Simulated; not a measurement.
NiGe (0 0 1) on silicon (0 0 1), half a monolayer of S at both interfaces (film strained to the substrate, faces as cut)

A periodic stack without vacuum, NiGe (0 0 1) on silicon (0 0 1), half a monolayer of S at both interfaces (film strained to the substrate, faces as cut): substrate slab Si48, film Ni24Ge24S4, surface cells [[0, -1], [4, 1]] and [[1, 0], [1, 3]], film strained by +1.5 and +4.6 %, faces Si/Si and Ge/Ge as cut (like faces can put a slab off its formula).

The start was prepared with a machine-learned potential, and the result is one local minimum, with the in-plane cell held and forces under 0.04 eV/Å; the film can end far from its bulk form.

Calculation: PBE (plane waves to 420 eV, PAW). No spin–orbit coupling; the runs are not spin-polarised; PBE gaps are too small against experiment. Its k-point mesh 5×3×1, Fermi–Dirac width 0.05 eV.

| Quantity | Result |
|---|---|
| interface area | 59.8 Å² |
| period | 29.67 Å |
| gaps between the outermost planes at the two interfaces | 0.69 and 1.30 Å |
| S–Si contacts across the interfaces within 1.22 times the sum of covalent radii | 5, mean 2.25 Å |
| Ge–Si contacts across the interfaces within 1.22 times the sum of covalent radii | 5, mean 2.48 Å |
| Ni–Si contacts across the interfaces within 1.22 times the sum of covalent radii | 2, mean 2.40 Å |
| hole barrier (PBE, at the middle of a substrate layer that carries a field) | 0.26 eV |
| electron barrier (PBE, at the middle of a substrate layer that carries a field) | 0.35 eV |
| slope of the mean potential energy in the substrate | -2.7 MV/cm × e |

```
CELL_PARAMETERS angstrom
      5.46998    -0.00001     0.03241
      5.46995    10.93998     0.06094
      1.11478     0.08899    29.67824
ATOMIC_POSITIONS crystal
  Si 0.95054 0.02524 0.05274
  Si 0.19979 0.28183 0.06044
  Si 0.45051 0.53519 0.04529
  Si 0.68960 0.77804 0.04816
  Si 0.93955 0.20816 0.02170
  Si 0.46895 0.35035 0.01545
  Si 0.44976 0.70500 0.99869
  Si 0.96958 0.85902 0.01071
  Si 0.43043 0.02465 0.14788
  Si 0.67887 0.28101 0.14288
  Si 0.92664 0.53323 0.14592
  Si 0.17804 0.77717 0.14036
  Si 0.57017 0.14477 0.10166
  Si 0.79865 0.41864 0.09874
  Si 0.05884 0.64913 0.09419
  Si 0.32573 0.90663 0.09775
  Si 0.90858 0.02700 0.23621
  Si 0.15779 0.27768 0.23669
  Si 0.40912 0.52761 0.23571
  Si 0.65682 0.77756 0.23677
  Si 0.03865 0.15555 0.19061
  Si 0.29532 0.40188 0.19016
  Si 0.53511 0.65727 0.18977
  Si 0.80416 0.89796 0.19052
  Si 0.38791 0.02633 0.32912
  Si 0.63436 0.27754 0.32782
  Si 0.88803 0.52677 0.32915
  Si 0.14095 0.77351 0.32795
  Si 0.52278 0.15078 0.28238
  Si 0.77288 0.40335 0.28246
  Si 0.02334 0.64994 0.28204
  Si 0.27262 0.90296 0.28284
  Si 0.87181 0.02207 0.41762
  Si 0.10419 0.28147 0.41985
  Si 0.37035 0.52456 0.42329
  Si 0.62193 0.77128 0.42193
  Si 0.99834 0.15375 0.37376
  Si 0.25416 0.40282 0.37505
  Si 0.50198 0.64931 0.37553
  Si 0.75620 0.89554 0.37399
  Si 0.32825 0.03342 0.50929
  Si 0.63016 0.25339 0.50692
  Si 0.85332 0.52442 0.52261
  Si 0.07864 0.78180 0.51215
  Si 0.47960 0.14749 0.46057
  Si 0.73781 0.40332 0.47079
  Si 0.98044 0.64443 0.47011
  Si 0.22901 0.90035 0.46563
  Ni 0.72921 0.09222 0.69470
  Ni 0.40362 0.42802 0.69750
  Ni 0.05771 0.76071 0.69776
  Ni 0.60721 0.24073 0.62596
  Ni 0.21757 0.60519 0.62942
  Ni 0.87352 0.98034 0.60817
  Ni 0.06228 0.28383 0.60313
  Ni 0.72122 0.58564 0.59807
  Ni 0.41604 0.91530 0.60158
  Ni 0.23098 0.08769 0.71762
  Ni 0.89110 0.42942 0.72172
  Ni 0.54138 0.77046 0.71774
  Ge 0.95867 0.13407 0.56654
  Ge 0.57032 0.43093 0.59810
  Ge 0.28887 0.75533 0.58538
  Ge 0.36210 0.25776 0.73497
  Ge 0.01636 0.59661 0.73913
  Ge 0.69022 0.92776 0.73661
  Ge 0.88160 0.26020 0.68050
  Ge 0.53464 0.59797 0.68149
  Ge 0.17631 0.93107 0.67304
  Ge 0.40688 0.09989 0.63935
  Ge 0.07922 0.44179 0.64567
  Ge 0.76102 0.75194 0.64132
  Ni 0.68373 0.09763 0.88759
  Ni 0.36834 0.42009 0.88261
  Ni 0.02192 0.76119 0.88667
  Ni 0.52093 0.25641 0.81140
  Ni 0.19100 0.59449 0.81671
  Ni 0.85167 0.92548 0.81406
  Ni 0.03178 0.25705 0.78857
  Ni 0.68783 0.59619 0.79388
  Ni 0.36281 0.92630 0.79134
  Ni 0.16823 0.08769 0.90504
  Ni 0.86643 0.41905 0.90552
  Ni 0.52162 0.74714 0.91971
  Ge 0.89943 0.08891 0.77250
  Ge 0.55941 0.42929 0.77572
  Ge 0.22846 0.76050 0.77474
  Ge 0.44866 0.27166 0.93906
  Ge 0.98914 0.58796 0.92000
  Ge 0.76906 0.93022 0.93701
  Ge 0.83248 0.25411 0.86371
  Ge 0.48791 0.59166 0.87513
  Ge 0.16799 0.91872 0.86813
  Ge 0.38553 0.09337 0.83267
  Ge 0.05029 0.42416 0.83076
  Ge 0.70935 0.75962 0.83595
  S  0.70427 0.92645 0.54799
  S  0.24292 0.36225 0.54591
  S  0.04644 0.24725 0.95162
  S  0.35473 0.93246 0.95488
```
